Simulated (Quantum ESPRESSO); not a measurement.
## A series of runs on Lu (P1, 4 atoms in the cell)

```
CELL_PARAMETERS angstrom
      3.49264     0.00000     0.00000
     -1.74632     3.02471     0.00000
      0.00000     0.00000    11.23759
ATOMIC_POSITIONS crystal
  Lu 0.99482 0.00568 0.99497
  Lu 0.00832 0.01920 0.49922
  Lu 0.32861 0.65103 0.25295
  Lu 0.66824 0.32409 0.75286
```

Base run A: PBE, PSlibrary PAW (PBE) pseudopotentials in Quantum ESPRESSO, self-consistent single point.

Its settings: ecutwfc = 50 Ry; ecutrho = 400 Ry; occupations = smearing; smearing = mp; degauss = 0.0073499 Ry; potentials = {Lu: Lu.pbe-spdn-kjpaw_psl.1.0.0.UPF}; K_POINTS = automatic 6 6 2 0 0 0; conv_thr = 1e-09 Ry; mixing_beta = 0.3.

The starting cell was generated: these elements placed on a structure prototype, without a prior relaxation; it need not be a known phase or ordering of this composition. Its atoms were displaced at random from the sites of space group no. 194.

ΔF is the free energy per atom less that of run A. 

```json
[
 {"run": "A", "change": "base", "ΔF (meV/atom)": "0.00", "pressure (GPa)": "-0.65", "largest force (eV/Å)": "0.377"},
 {"run": "B", "change": "smearing: mp → gauss; degauss: 0.0073499 Ry → 0.0036749 Ry", "ΔF (meV/atom)": "-1.06", "pressure (GPa)": "-0.67", "largest force (eV/Å)": "0.377"},
 {"run": "C", "change": "smearing: mp → gauss; degauss: 0.0073499 Ry → 0.0147 Ry", "ΔF (meV/atom)": "-17.7", "pressure (GPa)": "-0.66", "largest force (eV/Å)": "0.344"},
 {"run": "D", "change": "smearing: mp → fd", "ΔF (meV/atom)": "-28.0", "pressure (GPa)": "-0.58", "largest force (eV/Å)": "0.341"},
 {"run": "E", "change": "smearing: mp → fd; degauss: 0.0073499 Ry → 0.02205 Ry", "ΔF (meV/atom)": "-214.9", "pressure (GPa)": "0.28", "largest force (eV/Å)": "0.312"},
 {"run": "F", "change": "degauss: 0.0073499 Ry → 0.02205 Ry", "ΔF (meV/atom)": "-2.2", "pressure (GPa)": "-0.77", "largest force (eV/Å)": "0.348"},
 {"run": "G", "change": "smearing: mp → cold; degauss: 0.0073499 Ry → 0.0036749 Ry", "ΔF (meV/atom)": "0.51", "pressure (GPa)": "-0.71", "largest force (eV/Å)": "0.382"},
 {"run": "H", "change": "smearing: mp → cold", "ΔF (meV/atom)": "0.06", "pressure (GPa)": "-0.71", "largest force (eV/Å)": "0.364"},
 {"run": "I", "change": "occupations: smearing → tetrahedra_opt; smearing: mp → default; degauss: 0.0073499 Ry → default", "ΔF (meV/atom)": "9.1", "pressure (GPa)": "-0.92", "largest force (eV/Å)": "0.291"}
]
```

Run E against A: The free energy falls by 215 meV/atom, the pressure goes from -0.65 to 0.28 GPa and the largest force goes from 0.377 to 0.312 eV/Å.

Run I against A: The free energy goes up by 9.1 meV/atom, the pressure goes from -0.65 to -0.92 GPa and the largest force goes from 0.377 to 0.291 eV/Å. Quantum ESPRESSO warns that forces and stresses are not recommended with tetrahedra, so these two changes are not to be trusted, and the 6 6 2 mesh is coarse for a metal.

Run F against A: The free energy falls by 2.2 meV/atom, the pressure goes from -0.65 to -0.77 GPa and the largest force goes from 0.377 to 0.348 eV/Å.
